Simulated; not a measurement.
**A computed series for TiS3: element substitutions**

Take TiS3 (space group P2_1/m, No. 11; a = 4.903 Å, b = 3.373 Å, c = 8.682 Å, α = γ = 90.00°, β = 97.21°; layered, stacked along the Cartesian z axis) as the base.

Each row replaces one element on all its sites; cell and atoms are relaxed.

All numbers come from PBE-D3(BJ), no spin-orbit coupling.

| variant | band gap | shortest interatomic distance | space group |
|---|---|---|---|
| base | 0.23 eV | 2.052 Å | P2_1/m (No. 11) |
| Ti → Hf | 1.03 eV | 2.096 Å | P2_1/m (No. 11) |
| S → Si | zero | 2.475 Å | Pmmn (No. 59) |
| Ti → Zr | 1.03 eV | 2.084 Å | P2_1/m (No. 11) |

With Hf present, leaving out spin-orbit coupling can change the band edges. No phonon test of stability was made. As relaxed here, TiSi3 is a hypothetical phase, not in the database extracts checked. For HfS3 and ZrS3 in this form, whether it has been made was not checked. The final runs are not spin-polarised. TiSi3 has a high density of states at the Fermi level and may be magnetic at this level. The program warned that a D3 coordination switch lies within reach, so dispersion energies are less smooth here. A zero or small gap of TiS3 can be the functional's error rather than a property of the material.
